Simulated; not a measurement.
DFT, HSE06, plane waves, the program's default PAW files: diamond-structure Si, 2 atoms. Basis and mesh were picked for this test and aren't claimed converged.

```yaml
cell: 3.84, 3.84, 3.84 Å; 60, 60, 60°
task: single point
k mesh: 8×8×8
hamiltonian.xc: hse06
kind_of_files: paw
scf.occupations.method: fixed
output.forces: true
memory maximum (--max-ram): 200GiB
accuracy: medium (default)
basis.precision: auto (default)
basis.xc_grid: 2 (default)
scf.eigensolver.kind: auto (default)
scf.mixing.algorithm: auto (default)
scf.mixing.preconditioner: auto (default)
scf.convergence.dr2_threshold: 1e-07 (default)
scf.lower_state_search: light (default)
k-points after symmetry: 29
bands_at_the_start: 8
electrons: 8
plane waves at Γ: 749
cutoff (eV): 420
FFT grid: 27×27×27
symmetry_operations: 48
```

Hardware: Arm Neoverse V2, 96 cores on 1 socket, no SMT, 1 L3 cache group.

Wall times, medians of two to five repeats, each run alone on the node (launch to exit). Processes are pinned to neighbouring cores unless said otherwise. The times hold for this build (release build for Arm (Neoverse V2), one process with threads). Scratch files lie in a memory file system. The time of a restarted run leaves out the earlier run that it starts from.

First run (wall time 1.4 s from launch to exit, 88 threads, checkpoint.read = not set, earlier_run = none (default), scf.eigensolver.mixed_precision = false (default), scf.exx.energy_threshold = 1e-06 (default), scf.exx.build = auto (default)):

```
── phase timings ───────────────────────
phase                  total
ace_build             0.380s
diag                  0.109s
published_bands       0.083s
potential             0.033s
density               0.026s
exx_invariance        0.011s
mixing                0.008s
xc_out                0.008s
forces                0.005s
exx_symmetrize        0.005s
complement_search     0.002s
energy_assemble       0.001s
paw_out               0.001s
energy                0.000s
fermi                 0.000s
hubbard               0.000s
work_function         0.000s
efg                   0.000s
charged_cell          0.000s
Σ                     0.673s
```

Second run (wall time 1.8 s from launch to exit):

```
── phase timings ───────────────────────
phase                  total
ace_build             0.384s
diag                  0.112s
published_bands       0.084s
potential             0.037s
density               0.033s
mixing                0.011s
exx_invariance        0.011s
xc_out                0.007s
exx_symmetrize        0.005s
forces                0.004s
complement_search     0.002s
energy_assemble       0.001s
paw_out               0.001s
energy                0.000s
fermi                 0.000s
hubbard               0.000s
efg                   0.000s
work_function         0.000s
charged_cell          0.000s
Σ                     0.695s
```

**Question.** Both blocks come from the same system on the same machine. Which change was made from the first run to the second?
(A) scf.exx.energy_threshold = 0.001 eV
(B) scf.eigensolver.mixed_precision = true
(C) checkpoint.read = first.ck, earlier_run = first_atom_moved_ang=0.03 orbitals_saved=true
(D) scf.exx.build = pair_densities

**Answer.** C, checkpoint.read = first.ck, earlier_run = first_atom_moved_ang=0.03 orbitals_saved=true. The phases hardly differ, so the added wall time lies outside them, in start and exit: 0.37 s to 0.79 s outside the program's clock. The restart saved no work in the phases, as the saved orbitals weren't used at the moved sites. The other changes gave 1.4 s (scf.eigensolver.mixed_precision = true), 1.4 s (scf.exx.energy_threshold = 0.001 eV), 21 s (scf.exx.build = pair_densities), against 1.8 s here and 1.4 s at first.

Keys are those of the program.
